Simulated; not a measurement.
A bare Mo wire along [111], 31 atoms a period, off equilibrium:

```
CELL_PARAMETERS angstrom
     24.00000     0.00000     0.00000
      0.00000    24.50000     0.00000
      0.00000     0.00000     2.73664
ATOMIC_POSITIONS crystal
  Mo 0.23124 0.40880 0.33333
  Mo 0.23124 0.59120 0.33333
  Mo 0.28499 0.31760 0.66667
  Mo 0.28499 0.50000 0.66667
  Mo 0.28499 0.68240 0.66667
  Mo 0.33874 0.40880 0.00000
  Mo 0.33874 0.59120 0.00000
  Mo 0.39249 0.31760 0.33333
  Mo 0.39249 0.50000 0.33333
  Mo 0.39249 0.68240 0.33333
  Mo 0.44625 0.22639 0.66667
  Mo 0.44625 0.40880 0.66667
  Mo 0.44625 0.59120 0.66667
  Mo 0.44625 0.77361 0.66667
  Mo 0.50000 0.31760 0.00000
  Mo 0.50000 0.50000 0.00000
  Mo 0.50000 0.68240 0.00000
  Mo 0.55375 0.22639 0.33333
  Mo 0.55375 0.40880 0.33333
  Mo 0.55375 0.59120 0.33333
  Mo 0.55375 0.77361 0.33333
  Mo 0.60751 0.31760 0.66667
  Mo 0.60751 0.50000 0.66667
  Mo 0.60751 0.68240 0.66667
  Mo 0.66126 0.40880 0.00000
  Mo 0.66126 0.59120 0.00000
  Mo 0.71501 0.31760 0.33333
  Mo 0.71501 0.50000 0.33333
  Mo 0.71501 0.68240 0.33333
  Mo 0.76876 0.40880 0.66667
  Mo 0.76876 0.59120 0.66667
```

Calculation: PBE (plane waves to 420 eV, PAW). Mesh 1×1×22. No spin polarisation, so a magnetic state wasn't tested. Isolated but for its images some 11 Å away. An idealised model, cut from the bulk lattice. Values not marked SOC lack spin–orbit coupling. Fermi–Dirac width 0.05 eV.

### Question
What forces act on the atoms (eV/Å, in the order given)?

### Answer
```json
[
 {"atom": "Mo1", "Fx": "1.776", "Fy": "-0.245", "Fz": "0.214"},
 {"atom": "Mo2", "Fx": "1.776", "Fy": "0.245", "Fz": "0.214"},
 {"atom": "Mo3", "Fx": "0.676", "Fy": "1.661", "Fz": "-0.214"},
 {"atom": "Mo4", "Fx": "-0.752", "Fy": "0.000", "Fz": "-0.199"},
 {"atom": "Mo5", "Fx": "0.676", "Fy": "-1.661", "Fz": "-0.214"},
 {"atom": "Mo6", "Fx": "-1.198", "Fy": "-0.692", "Fz": "0.000"},
 {"atom": "Mo7", "Fx": "-1.198", "Fy": "0.692", "Fz": "0.000"},
 {"atom": "Mo8", "Fx": "-0.376", "Fy": "-0.651", "Fz": "0.199"},
 {"atom": "Mo9", "Fx": "0.069", "Fy": "0.000", "Fz": "0.171"},
 {"atom": "Mo10", "Fx": "-0.376", "Fy": "0.651", "Fz": "0.199"},
 {"atom": "Mo11", "Fx": "1.100", "Fy": "1.416", "Fz": "-0.214"},
 {"atom": "Mo12", "Fx": "0.034", "Fy": "0.059", "Fz": "-0.171"},
 {"atom": "Mo13", "Fx": "0.034", "Fy": "-0.059", "Fz": "-0.171"},
 {"atom": "Mo14", "Fx": "1.100", "Fy": "-1.416", "Fz": "-0.214"},
 {"atom": "Mo15", "Fx": "0.000", "Fy": "-1.383", "Fz": "0.000"},
 {"atom": "Mo16", "Fx": "0.000", "Fy": "0.000", "Fz": "0.000"},
 {"atom": "Mo17", "Fx": "0.000", "Fy": "1.383", "Fz": "0.000"},
 {"atom": "Mo18", "Fx": "-1.100", "Fy": "1.416", "Fz": "0.214"},
 {"atom": "Mo19", "Fx": "-0.034", "Fy": "0.059", "Fz": "0.171"},
 {"atom": "Mo20", "Fx": "-0.034", "Fy": "-0.059", "Fz": "0.171"},
 {"atom": "Mo21", "Fx": "-1.100", "Fy": "-1.416", "Fz": "0.214"},
 {"atom": "Mo22", "Fx": "0.376", "Fy": "-0.651", "Fz": "-0.199"},
 {"atom": "Mo23", "Fx": "-0.069", "Fy": "0.000", "Fz": "-0.171"},
 {"atom": "Mo24", "Fx": "0.376", "Fy": "0.651", "Fz": "-0.199"},
 {"atom": "Mo25", "Fx": "1.198", "Fy": "-0.692", "Fz": "0.000"},
 {"atom": "Mo26", "Fx": "1.198", "Fy": "0.692", "Fz": "0.000"},
 {"atom": "Mo27", "Fx": "-0.676", "Fy": "1.661", "Fz": "0.214"},
 {"atom": "Mo28", "Fx": "0.752", "Fy": "0.000", "Fz": "0.199"},
 {"atom": "Mo29", "Fx": "-0.676", "Fy": "-1.661", "Fz": "0.214"},
 {"atom": "Mo30", "Fx": "-1.776", "Fy": "-0.245", "Fz": "-0.214"},
 {"atom": "Mo31", "Fx": "-1.776", "Fy": "0.245", "Fz": "-0.214"}
]
```
